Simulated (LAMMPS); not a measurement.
Symmetric tilt boundaries about [111] in Cu (fcc) at 0 K, each the lowest of many starting structures.

Level of theory: classical force field (static), pair style eam, the elements' _smf7.eam files (smf7) (LAMMPS).

```
rotation (°)      energy   Σ  excess volume      plane
------------  ----------  --  -------------  ---------
13.2          0.580 J/m²  57         0.18 Å     (7-81)
17.9          0.762 J/m²  31         0.23 Å  (7 4 -11)
21.8          0.804 J/m²  21         0.25 Å     (21-3)
27.8          0.855 J/m²  13         0.28 Å     (52-7)
32.2          0.857 J/m²  39         0.26 Å     (5-72)
38.2          0.812 J/m²   7         0.13 Å     (41-5)
46.8          0.793 J/m²  19         0.14 Å     (71-8)
```

Caution (row 38.2): the lowest energy was reached by under three starts, so a lower structure may have been missed.
